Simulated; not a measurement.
**A computed series for PbS: response to strain**

Take PbS in the rock salt structure (space group Fm-3m, No. 225; a = 5.975 Å) as the base.

Strains are applied to the cell and any free atomic positions relax.

All numbers come from plane-wave PAW DFT at the r2SCAN level (unnamed code 500 eV), scalar-relativistic without spin-orbit coupling.

| variant | shortest interatomic distance | electron mass | band gap |
|---|---|---|---|
| base | 298.7 pm | 0.19 mₑ along k, 0.17 mₑ across (at L) | 0.69 eV |
| isotropic strain −3.00 % | 289.8 pm | 0.096 mₑ along k, 0.16 mₑ across (at L) | 0.31 eV |
| isotropic strain −2.50 % | 291.3 pm | 0.11 mₑ along k, 0.16 mₑ across (at L) | 0.38 eV |
| isotropic strain −2.00 % | 292.8 pm | 0.13 mₑ along k, 0.16 mₑ across (at L) | (withheld) |
| isotropic strain −1.50 % | 294.3 pm | 0.15 mₑ along k, 0.16 mₑ across (at L) | 0.51 eV |
| isotropic strain −1.00 % | 295.7 pm | 0.16 mₑ (at L) | 0.58 eV |
| isotropic strain −0.50 % | 297.2 pm | – | 0.64 eV |

Question: Complete the table.

Answer: 
- isotropic strain −2.00 %, band gap: 0.45 eV

Spin-orbit coupling, missing from the scalar runs, can matter with Pb. Effective masses come from finite differences of ±0.01 Å⁻¹. Along k means along the line from Γ to the band edge. No phonon test of stability was made.
